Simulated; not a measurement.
**C under a change: uniaxial strain ε_zz = −3.00 %**

The reference is C in the diamond structure (space group Fd-3m, No. 227; a = 3.5716 Å). Axes: x, y, z lie along the cube axes.

The change: uniaxial strain ε_zz = −3.00 %, all other strain components held at zero; the atoms relax in the strained cell.

Level of theory: PBE (PAW; 420 eV plane waves; no spin-orbit coupling). k-mesh 16×16×16 (Γ-centred); smearing 0.05 eV (Fermi–Dirac).

The volume per atom decreases by 0.17 Å³ to 5.52 Å³ and the space group becomes I4_1/amd (No. 141) (base: Fd-3m (No. 227)). The shortest interatomic distance falls by 0.0153 Å to 1.531 Å and the energy rises by 17 meV/atom. The pressure (mean of the normal stresses, compression positive) goes from zero to 13.97 GPa and the band gap drops by 0.724 eV (4.13 eV → 3.40 eV). The gap character amounts to indirect, Γ → k = (3/8, 3/8, 0) in the run's primitive reciprocal basis and the smallest direct gap falls by 0.46 eV to 5.12 eV. The electron mass changes from 1.7 mₑ along k, 0.29 mₑ across (off the special points) to 1.5 mₑ along k, 0.29 mₑ across (off the special points) and the valence-band top at Γ (three highest levels, from the VBM) becomes 0.00, -0.45, -0.45 eV (base: 0.00, 0.00, 0.00 eV). The stress (xx, yy, zz, yz, xz, xy; compression positive) comes out as (4.55, 4.55, 32.79, 0.00, 0.00, 0.00) GPa.

Effective masses come from finite differences of ±0.01 Å⁻¹. Along k means along the line from Γ to the band edge. Stability against distortions was not tested. k-point labels follow each cell's own Brillouin zone.
